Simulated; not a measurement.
Consider this model of liquid or glassy (it is in mid-quench) Si₃₀N₄₅Ta₃. The frame is taken from the quench, at a set temperature of 2392 K (mean kinetic temperature of the ramp that ends there 2785 K), run with the CHGNet potential and a short-range wall. N atoms were pushed apart under 1.9 Å during the dynamics, to hinder bonds among them. The volume is set by the preparation, not predicted. It is a model cell: composition and starting density were chosen by hand, and all elements were melted together. Levels lie close to the Fermi energy in this frame, and no moments were tried. The stretch lasted under a few ps.

```
TaN15Si10
1.0
    9.60528     0.00000     0.00000
    0.00000     9.60528     0.00000
    0.00000     0.00000     9.60528
Si N Ta
30 45 3
Cartesian
  6.10319   2.71968   6.87175
  7.00721   5.23418   8.92418
  3.34575   1.42361   0.75322
  7.05568   0.72707   8.86448
  2.19487   2.76185   7.79793
  5.87632   4.27177   1.74965
  8.66922   7.39179   7.71756
  6.79920   8.03984   1.07499
  1.49274   0.04382   4.75256
  3.12083   0.69617   7.15673
  6.81951   6.54563   6.05288
  5.91228   7.45183   3.92281
  5.87862   1.86284   3.34604
  8.44085   3.59436   2.18143
  4.64693   4.21548   5.10385
  1.61274   7.64795   2.49049
  1.28828   5.21542   8.16671
  1.51469   9.44669   9.04957
  4.22021   6.46159   1.44553
  3.92991   9.55757   2.95790
  8.94995   3.28282   5.07883
  3.82669   5.96647   6.87571
  3.32509   8.01023   5.63992
  7.74762   9.56560   3.81622
  4.91670   8.17669   8.76715
  8.88098   3.37179   8.71381
  9.46550   6.82710   0.86715
  4.18037   4.15151   9.47988
  1.95200   4.88023   4.41971
  2.85037   2.59825   4.85612
  8.95566   6.87711   6.07966
  0.06493   2.52605   2.65921
  7.72116   6.75466   0.64426
  8.04012   1.67107   5.42934
  9.50870   1.04192   5.15649
  7.59713   4.62161   6.11918
  3.66318   0.05778   8.98629
  2.73381   6.06314   5.41364
  3.20838   7.72725   1.79959
  7.10235   6.42231   7.63730
  4.67429   3.99641   6.93417
  8.48133   4.48079   3.80232
  4.35131   8.26892   4.28495
  6.33154   1.06664   7.39135
  4.15582   4.78592   1.67101
  2.77569   5.70573   8.56157
  3.45896   4.11428   3.88071
  5.73533   5.69688   4.67339
  5.60293   2.83622   4.91583
  7.27069   3.84813   7.33643
  4.54798   7.73929   7.04574
  6.82675   2.81299   2.08253
  2.62469   1.04292   4.06781
  3.05883   2.77387   9.33066
  0.78922   5.97711   2.08329
  3.30335   2.39692   6.75814
  7.31393   7.62410   4.64611
  8.52107   1.57304   9.23271
  8.32795   4.11754   0.65077
  0.69708   8.42914   3.66944
  1.14753   8.08199   0.56979
  8.11236   8.98393   2.03517
  5.82487   3.82597   9.20019
  4.31143   1.50798   2.17837
  6.12705   9.07238   9.56685
  6.09170   0.18155   3.65124
  0.17484   6.30484   8.57914
  2.22203   8.97557   6.26915
  8.81489   9.22933   7.85875
  1.11561   3.49217   5.07159
  1.37974   1.23949   7.40493
  5.73860   6.95240   2.27335
  4.98103   6.60189   9.54492
  0.72924   3.60292   7.76494
  1.71043   0.85598   0.78201
  8.85975   6.53581   4.27546
  8.82191   1.25525   7.29382
  0.20316   0.54282   1.95077
```

The numbers are results of PBE, scalar-relativistic without spin-orbit coupling (plane waves to 420 eV, PAW), not measurements. Sampling: the zone centre alone; Fermi-Dirac width 0.1 eV; no spin polarisation. One k-point is coarse where levels lie close to the Fermi energy, as here: forces can move by some tenths of an eV/Å on a denser mesh.

Problem. What static pressure (without the ions' kinetic part) does the frame have on this sampling and cutoff?

Solution. 0.26 GPa

Problem. List the forces that the calculation returns.

Solution. 
```csv
atom,Fx,Fy,Fz
Si1,-3.06,0.14,-1.95
Si2,-1.05,-0.13,2.30
Si3,-0.56,-0.19,-1.62
Si4,-1.34,-0.50,1.13
Si5,-3.88,-0.27,4.89
Si6,0.17,0.11,-1.80
Si7,0.72,-1.21,0.03
Si8,0.37,-1.94,4.77
Si9,-5.22,0.18,1.73
Si10,-1.44,-1.87,1.42
Si11,-0.40,-4.97,-3.76
Si12,-8.27,-3.29,-3.33
Si13,-0.14,1.31,-0.15
Si14,0.99,-1.02,4.01
Si15,4.12,3.52,0.37
Si16,0.79,-3.66,-4.79
Si17,-1.19,0.43,-0.54
Si18,0.55,-1.44,0.48
Si19,3.11,1.17,0.13
Si20,0.73,-1.52,2.66
Si21,-1.34,2.03,-1.87
Si22,0.25,-1.89,3.23
Si23,5.20,-4.68,-1.31
Si24,0.82,-0.48,-0.56
Si25,-3.26,-1.35,-1.03
Si26,-3.08,0.21,4.17
Si27,0.82,-0.93,-2.89
Si28,-2.41,1.80,-0.40
Si29,-1.11,1.24,-0.42
Si30,-2.15,-0.12,-0.03
N31,1.99,-0.14,-0.12
N32,-0.31,-4.43,-2.10
N33,2.89,-2.00,-2.39
N34,2.54,1.41,-1.99
N35,0.54,-1.42,1.04
N36,1.45,-4.46,0.91
N37,-1.21,-0.51,-2.44
N38,1.69,3.14,3.52
N39,-1.38,2.75,3.04
N40,0.68,2.87,3.85
N41,-0.26,4.43,-1.42
N42,0.31,1.71,-0.56
N43,-1.52,1.34,0.03
N44,0.12,2.13,0.12
N45,0.47,-2.30,-2.17
N46,4.13,-2.05,-1.57
N47,-2.05,-3.33,2.19
N48,-0.55,2.41,2.43
N49,0.59,-3.15,-0.77
N50,4.92,2.88,-0.37
N51,-1.37,-1.78,-1.27
N52,-2.70,-0.62,2.82
N53,1.17,-0.24,-0.79
N54,1.55,2.08,0.24
N55,-0.09,3.44,1.80
N56,3.61,-2.91,-7.88
N57,1.00,4.11,1.11
N58,-0.18,2.44,2.54
N59,1.54,1.98,-6.29
N60,1.65,1.65,1.22
N61,-3.61,0.60,0.91
N62,-0.67,0.00,0.05
N63,-0.25,1.76,3.06
N64,0.30,-1.31,-0.55
N65,1.39,1.68,-0.66
N66,-0.58,2.01,-0.79
N67,-2.90,1.70,0.75
N68,-1.73,1.71,-0.99
N69,-1.46,-9.79,1.17
N70,2.10,-0.36,-0.12
N71,0.27,-1.26,4.44
N72,1.72,2.68,0.37
N73,0.21,2.40,-2.06
N74,-0.69,2.91,1.36
N75,0.86,1.63,1.45
Ta76,3.58,-3.58,-2.12
Ta77,3.52,2.34,-7.42
Ta78,-2.01,2.78,1.55
```
(forces in eV/Å)
